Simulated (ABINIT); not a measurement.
**Several settings converged on PbTe (I4mm, 2 atoms in the cell)**

```xyz
2
Lattice="0.0000 3.2203 3.2203 3.2203 0.0000 3.2203 3.2203 3.2203 0.0000" Properties=species:S:1:pos:R:3 pbc="T T T"
Te     3.2203     3.2203     3.2703
Pb     0.0000     0.0000     0.0000
```

Base method: PBE, norm-conserving pseudopotentials (PseudoDojo nc-sr-05 PBE standard) (plane waves; ABINIT).

Base settings: pseudos = [Te.upf, Pb.upf]; ecut = 82 Ry; ixc = 11; occopt = 3; tsmear = 0.00183747 Ha; ngkpt = 3 3 3; nshiftk = 1; shiftk = 0 0 0; potentials = PseudoDojo nc-sr-05 PBE standard; nband = 21.

The count of work is k-points × plane waves × bands × iterations; it is no time. 

**Shifted k-point meshes**

In this ladder: shiftk = 0.5 0.5 0.5.

These shifted meshes hold neither Γ nor L. Rock-salt PbTe has its band edges at L, so the gaps read on them are too wide, and even the last one is not converged.

Only quantities that move along the ladder and can be compared are tabulated.

| ngkpt | free energy less the last step's (meV/atom) | pressure (GPa) | largest difference of a force vector from the last step's (eV/Å) | gap on the mesh (eV) | count of work / last |
|---|---|---|---|---|---|
| 2 2 2 | -282.02 | 0.70 | 0.070 | 2.825 | 0.022 |
| 4 4 4 | -3.08 | 2.58 | 0.001 | 1.341 | 0.14 |
| 6 6 6 | 0.04 | 2.53 | 0.000 | 1.092 | 0.44 |
| 8 8 8 | 0.00 | 2.53 | 0.000 | 0.948 | 1.0 |

Coarsest ngkpt that holds the free energy within 5 meV/atom of the last step, with all finer ones: 4 4 4, at 0.14 of the last step's count of work; the step before is off by 280 meV/atom.

Coarsest ngkpt that holds the pressure within 0.05 GPa of the last step, with all finer ones: 4 4 4, at 0.14 of the last step's count of work; the step before is off by 1.8 GPa.

**The SCF threshold**

In this ladder: tolvrs = default.

The mesh stays at the base's, so the ladder's end is converged at best in this setting alone. The last threshold, 3.7e-14 Ha, is about as small as the rounding of the total energy in double precision. When such a run stops is partly chance, so its count of work is no fair measure of what a tight threshold costs.

Only quantities that move along the ladder and can be compared are tabulated.

```csv
toldfe,pressure (GPa),count of work / last
0.0037 Ha,2.08,0.12
3.7e-05 Ha,2.47,0.19
3.7e-07 Ha,2.49,0.25
3.7e-09 Ha,2.49,0.28
3.7e-14 Ha,2.49,1.0
```

Coarsest toldfe that holds the pressure within 0.05 GPa of the last step, with all finer ones: 3.7e-05 Ha, at 0.19 of the last step's count of work; the step before is off by 0.41 GPa.

On the base run: the starting cell has typed, rounded lattice constants, without a prior relaxation at this level. Its lattice was rescaled by up to half a per cent. One atom was moved a little off its site on purpose. Spin-orbit coupling is off. The gap on the base's mesh is not converged either: finer meshes give a smaller one.
